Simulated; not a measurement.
Input and output of a zone-centre phonon calculation for SrGaSi (P-6m2, 3 atoms in the cell).

Method of the run: LDA (PW92), default PAW files made with PBE (plane waves).

```
SrGaSi
1.0
    4.19212     0.00000     0.00000
   -2.09606     3.63048     0.00000
    0.00000     0.00000     4.75003
Sr Ga Si
1 1 1
Direct
  0.00000   0.00000   0.00000
  0.33333   0.66667   0.50000
  0.66667   0.33333   0.50000
```

Reference input (self-consistent single point, DFT, LDA (PW92), plane waves, default PAW files made with PBE): basis.ecutwfc = 30.9 Ry; kpoints.mp_grid.grid = 9 9 7; hamiltonian.xc = lda; hamiltonian.pseudopotentials = {kind: paw} (the program's default PAW files); scf.occupations.method = fermi_dirac; scf.occupations.width = 0.0073 Ry. This run's input differs from it in these lines:

Input:
```diff
@@ -17,7 +17,5 @@
 scf:
-  occupations: { method: fermi_dirac, width: 0.0073 Ry }
-output:
-  forces: true
-  eigenvalues: true
-  stress: true
+  occupations: { method: fermi_dirac, width: 0.0037 Ry }
+phonons:
+  method: dfpt
```

The program printed (abridged):

```
SCF iter   1: F=—  HF=-7761.528304 eV  |F-HF|=—  |Δ(HF+E_count)|=         —  Δρ=5.72e-3  dr2=2.63e-2  ethr=1.77e-3  ⟨swp⟩=7.0  Hψ=10938  notcnv=0
all-band conjugate gradients solve this SCF's bands
preconditioner: auto → Resta (q_TF=auto, 2.315 Å⁻¹)
SCF iter   2: F=—  HF=-7761.521254 eV  |F-HF|=—  |Δ(HF+E_count)|=   7.05e-3  Δρ=2.88e-3  dr2=6.36e-3  ethr=9.73e-5  ⟨swp⟩=2.0  Hψ=3108  notcnv=0
   [... lines left out ...]
SCF iter   8: F=—  HF=-7761.519746 eV  |F-HF|=—  |Δ(HF+E_count)|=   1.59e-8  Δρ=2.05e-6  dr2=5.69e-9  ethr=4.01e-10  ⟨swp⟩=2.2  Hψ=2933  notcnv=0
SCF iter   9: F=—  HF=-7761.519746 eV  |F-HF|=—  |Δ(HF+E_count)|=  7.35e-10  Δρ=7.42e-7  dr2=5.91e-10  ethr=2.11e-11  ⟨swp⟩=2.6  Hψ=3205  notcnv=0
SCF iter  10: F=—  HF=-7761.519746 eV  |F-HF|=—  |Δ(HF+E_count)|=  9.64e-11  Δρ=1.09e-7  dr2=1.16e-11  ethr=2.19e-12  ⟨swp⟩=2.3  Hψ=2490  notcnv=0
SCF iter  11: F=-7761.519746 eV  HF=-7761.519746 eV  |F-HF|=9.09e-13  |Δ(HF+E_count)|=  9.09e-13  Δρ=2.30e-8  dr2=2.94e-13  ethr=1.00e-12  ⟨swp⟩=6.0  Hψ=8123  notcnv=0
SCF 1 converged in 11 iterations: F = -7761.519746 eV  dr2 = 2.94e-13
DFPT response loops at Γ: preconditioner auto → Kerker (q_TF=auto, 2.315 Å⁻¹) (partly filled bands, converged f_vac=0.000) …
Free energy (F): -7761.519746 eV
Internal energy: -7761.512469 eV  (E = F + TS)
E sigma→0 (E₀):  -7761.516107 eV
Entropy (-TS):   -0.007276 eV (-2.425 meV/atom)
Fermi energy:    8.270656 eV
--- Phonons (Γ-DFPT): 6 representative perturbations + reference, on 100 of 567 k-points (Σ response iterations 18) ---
  k mesh reduced under 4 symmetry operations, with k and −k counted as one. Each operation leaves every solved displacement unchanged or reverses it
  ASR residual: 2.106e-5 → 0.000e0 eV/Å²; symmetrization residual: 1.139e-5 eV/Å²
  ASR residual per site (eV/Å²): 7.91e-6 1.58e-6 2.11e-5
  Γ frequencies (cm⁻¹): 0.00 0.00 0.00 28.10 120.84 120.84 150.87 352.67 352.67
  non-analytic LO–TO correction: not included (Born effective charges unavailable; polar crystals: no LO–TO splitting at Γ)
```

The run converged in 11 iterations. 

Summary of the result:
Free energy E − TS (on the zero of these files): -7761.5197 eV
Fermi level (on the code's own zero): 8.27 eV
Zone-centre frequencies (cm⁻¹; negative means imaginary): 0, 0, 0, 28, 121, 121, 151, 353, 353

The starting cell comes from a database of computed structures (which also holds hypothetical and non-ambient phases and stackings), without a prior relaxation at this level. Its lattice was rescaled by up to half a per cent.

Cost on one core of a shared machine: roughly 70 s.
